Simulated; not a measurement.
Here is the system:

```xyz
12
Lattice="5.0942 0.0000 0.0000 0.0000 5.1506 0.0000 0.8762 0.0000 5.2030" Properties=species:S:1:pos:R:3 pbc="T T T"
Hf     4.3077     2.7913     3.6832
Hf     1.6626     2.3593     1.5197
Hf     2.1007     0.2160     4.1212
Hf     3.8696     4.9346     1.0817
O      3.6694     1.3261     5.0915
O      2.3010     3.8245     0.1114
O      2.7390     3.9015     2.7129
O      3.2313     1.2492     2.4900
O      5.0493     3.4470     1.8015
O      0.9210     1.7036     3.4014
O      0.4829     0.8717     0.8000
O      5.4874     4.2789     4.4030
```

Space group of this cell: P2_1/c. The cell is taken as given; by r2SCAN its mean pressure is 3.8 GPa.

Computed with r2SCAN (plane waves, PAW).

The current runs along the normal of the first two printed vectors; no spin-orbit coupling. Scaled by the factor s: both lengths across the current (ions clamped). Meshes 6×6×6 and 6×6 across the current in all rows.

```json
[
 {"s": "0.98", "mean pressure (GPa)": "16.0", "slowest mid-gap decay constant κ (1/Å)": "0.451"},
 {"s": "1.00", "mean pressure (GPa)": "3.8", "slowest mid-gap decay constant κ (1/Å)": "0.436"},
 {"s": "1.02", "mean pressure (GPa)": "-6.2", "slowest mid-gap decay constant κ (1/Å)": "?"}
]
```

Task: Take the slope of the slowest mid-gap decay constant κ against ln s from the two given rows, extrapolate to s = 1.02, and say what the run there gives.

Result: Slope = (0.451 − 0.436) / ln 0.98 = -0.742 1/Å. The line gives 0.436 + (-0.742) × ln 1.02 = 0.421 1/Å. The run gives 0.422 1/Å, just over the line.
